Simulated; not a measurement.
# As on a Si site (surface) in a cell of 60 Å² of the (100) surface of silicon (2x1 dimers with OH on every atom; a constructed slab, bottom: dihydride, held)

Method: PBE (plane waves to 420 eV, PAW).

Slab: 48 atoms, 12.6 Å thick at the start with caps and adatoms (thin: gaps and levels are the slab's own); k 3x3x1, smearing 0.01 eV, dipole-corrected; 8 atoms held, the rest relaxed; symmetry of the start imposed; spin-polarised, no spin-orbit, no U. The slab shows no gap over 0.04 eV on its mesh. The starting moment vanished.

```
Quantity                                                                                                                                                       Value
----------------------------------------------------------------------------------  --------------------------------------------------------------------------------
formation energy against rhombohedral As, silicon                                                                                                         149 kJ/mol
work function of the top face                                                                                                                                3.20 eV
change of the step from the bottom to the top vacuum level, against the clean slab                                                                          -0.24 eV
energy released by relaxation                                                                                                                                0.49 eV
largest move of a host atom                                                                                                                                   0.29 Å
caution                                                                             the clean host was not checked against rearrangement in a larger or rattled cell
cost                                                                                                                                         roughly 30 core-minutes
```
